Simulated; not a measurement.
**PbI₂ in the 2H-MoS2 type structure (space group P6_3/mmc, No. 194; a hypothetical phase, not in the database extracts checked)**

```cif
data_I4Pb2
_chemical_formula_sum 'Pb2 I4'
_space_group_name_H-M_alt 'P63/mmc'
_space_group_IT_number 194
_space_group_name_Hall '-P 6c 2c'
_cell_length_a 4.39665
_cell_length_b 4.39665
_cell_length_c 14.84673
_cell_angle_alpha 90.000
_cell_angle_beta 90.000
_cell_angle_gamma 120.000
loop_
_atom_site_label
_atom_site_type_symbol
_atom_site_symmetry_multiplicity
_atom_site_Wyckoff_symbol
_atom_site_fract_x
_atom_site_fract_y
_atom_site_fract_z
_atom_site_occupancy
Pb1 Pb 2 d 0.66667 0.33333 0.25000 1
I1 I 4 f 0.33333 0.66667 0.11211 1
```

The values are results of an electronic-structure code, PBE-D3(BJ), PAW, cutoff 420 eV, no spin-orbit coupling, not measurements. Settings: 9×9×3 k-points, 0.05 eV Fermi–Dirac smearing.

| Quantity | Value |
|---|---|
| Volume per atom | 41.42 Å³ |
| Density | 6.16 g/cm³ |
| Band gap | 1.98 eV, indirect, from a point near Γ on the Γ–K line (0.028, 0.028, 0) to K |
| Electron mass | 0.48 mₑ along c, 0.58 mₑ across |
| Lowest conduction-band minima above the VBM | K (1/3, 1/3, 0) 1.98 eV; M (1/2, 0, 0) 2.16 eV; Γ 2.81 eV |
| Total energy | -8978.293 eV/atom (σ→0; compares only within this code and set-up) |

With I and Pb present, leaving out spin-orbit coupling can change the band edges. Masses are band curvatures over ±0.01 Å⁻¹ around the edge. Whether these cells are dynamically stable was not tested.
